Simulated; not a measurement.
O_As (NbAs (I4_1md) host)

All values below come from PBE, PAW (plane waves to 420 eV). Details: 72-site cell; 4×4×3 shifted k-points; start: the As site; finite-size errors of tenths of an eV; the relaxation kept the symmetry of the starting site; flagged in the runs: a host that isn't quite at rest in this cell.

Neighbours after relaxation, in Å: of the O atom: Nb 2.50, Nb 2.50, Nb 2.51, Nb 2.51, Nb 2.51, Nb 2.51.

Formation energies E_f are those of the neutral cell. Chemical conditions: As-rich (Δμ(As) = 0.00 eV, Δμ(O) = -3.15 eV, bounded by Nb2O5 (C2/c); only phases computed here count, gases as isolated molecules at 0 K); Nb-rich (Δμ(As) = -1.39 eV, Δμ(O) = -3.71 eV, bounded by Nb2O5 (C2/c); only phases computed here count, gases as isolated molecules at 0 K). Reference phases: As: rhombohedral As, O: O2 molecule in a box.

```tsv
charge	moment (μB)	largest move off a lattice site (Å)	E_f, As-rich (eV)	E_f, Nb-rich (eV)
0	not spin-polarised	0.13	3.23	2.40
```

Flagged in the runs: a host that isn't quite at rest in this cell.

All states together cost very roughly 60 core-minutes.
